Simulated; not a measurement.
**Worked sum: formation energy of KZnH3 (P4/mbm) from the elements**

Consider the formation energy of KZnH3 (P4/mbm) from the elements. Reaction: Zn (hcp) + K (bcc) + 3/2 H2 (gas) → KZnH3 (P4/mbm). The sign is products less reactants. The value is per atom of the solid.

KZnH3 (P4/mbm), 20 atoms in the computed cell, which is the conventional cell doubled along c; this is a structure built by hand that this text hasn't matched to a measured one. Conventional cell: a = b = 5.5419 Å, c = 3.9203 Å, α = β = γ = 90.00°.

Setting: static, neutral cells (PAW) whose structures rest at the PBE level. The program runs with its default PAW set. Other levels take these structures. The lattices are those relaxed with PBE, so at other levels the solids can be strained. Larger cells are relaxed on a coarser mesh till forces fall under 0.03 eV/Å, which some starts already meet. A dispersion term (D3(BJ), or D4 for r2SCAN) was computed beside these levels and is taken off wherever the name lacks it.

Total energies of the cells in eV, at zero smearing width. They compare only within one column; the weights balance every element.

| cell | atoms | weight | r2SCAN |
|---|---|---|---|
| KZnH3 (P4/mbm) | 20 | +1 | -19666.56492 |
| Zn (hcp) | 2 | −2 | -6651.32185 |
| K (bcc) | 1 | −4 | -1542.47772 |
| H2 (gas) | 2 | −6 | -31.88989 |

r2SCAN: (-19666.56492) − 2 × (-6651.32185) − 4 × (-1542.47772) − 6 × (-31.88989) = -2.671 eV; dividing by 20 atoms gives -0.13 eV/atom.

What follows from the r2SCAN value: A formula unit of KZnH3 has 5 atoms, so it forms with -0.1335 × 5 = -0.67 eV, or -64.4 kJ/mol at 96.485 kJ/mol per eV.
